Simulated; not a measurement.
Surface: monolayer MoS2, 4x4 cell, one far atom fixed; cell 12.7 x 12.7 Å at 60°; in-plane lattice constant set by hand. Method: PBE-D3(BJ) (plane waves to 420 eV, PAW). Sampling: 1x1x1 k points. Some slab states were started with spin and the others were run without it. No Hubbard U. Results hold for this cell, coverage and mesh. All energies are electronic energies at 0 K, without vibrations. Each state was relaxed from one prepared geometry.

One SiH3 a cell is brought to monolayer MoS2. Relaxed result near the molecule:

| atom | x (Å) | y (Å) | z (Å) |
|---|---|---|---|
| S(6) | 4.753 | 6.390 | 4.099 |
| Si(a0) | 4.732 | 6.412 | 7.115 |
| H(a1) | 6.040 | 5.802 | 6.726 |
| H(a2) | 3.557 | 5.581 | 6.710 |
| H(a3) | 4.607 | 7.842 | 6.701 |

**Question.** What is the adsorption energy against the free SiH3 and the slab before, and how much of it is dispersion?

**Answer.** -0.36 eV (negative: bound); the D3 term gives -0.36 eV of it, the free SiH3 being spin-polarised. This holds for the orientation shown, with the H atoms towards the sheet and the unpaired orbital of Si pointing away from it, so no Si-S bond forms; a start with that orbital facing the sheet could end in another state with a different energy. Its closest contacts to the rest of the cell: H(a3)...S(6) 2.98 Å, H(a2)...S(6) 2.98 Å, H(a1)...S(6) 2.98 Å.
